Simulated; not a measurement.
Consider interstitial Li in kesterite Cu2ZnSnS4, charge state +1. The step: a direct jump of one Li atom; the atom moves 2.39 Å along (-0.20, 0.28, 0.13) of the unit cell; the moving atom starts with neighbours Cu at 2.72, 2 Cu at 2.75; S at 2.36, S at 2.39, 2 S at 2.40; Sn at 2.92, Sn at 2.93; Zn at 2.86 Å and ends with 2 Cu at 2.42; S at 2.46, S at 2.55, S at 2.56, S at 2.85, S at 2.87, S at 3.01; Sn at 2.85; Zn at 2.56 Å. DFT values are from the program (plane-wave PAW, 420 eV unless said) in a cell of 64 host sites, spin-restricted, static, with no finite-size correction. The charge state is imposed; whether it is stable for some Fermi level was not computed. Sites that were not tried may lie lower. For the PBE band: the saddle point's order was not checked.

| Level | Forward barrier (eV) | Cost of the band or of the saddle's single point |
|---|---|---|
| PBE, one k-point at (0.250, 0.250, 0.250), band relaxed | 0.42 | about 2.3 core-hours (a rough figure) |
| PBE, a 2×2×2 k-point mesh shifted by half a step, same geometries | 0.44 | about 8 core-minutes (a rough figure) |
| r2SCAN at 500 eV, one k-point at (0.250, 0.250, 0.250), same geometries | ___ | around 6 core-minutes (rough) |

Q: Complete the blanks.

A: 
- r2SCAN at 500 eV, one k-point at (0.250, 0.250, 0.250), same geometries, Forward barrier (eV): 0.41

The program is a first-principles code.
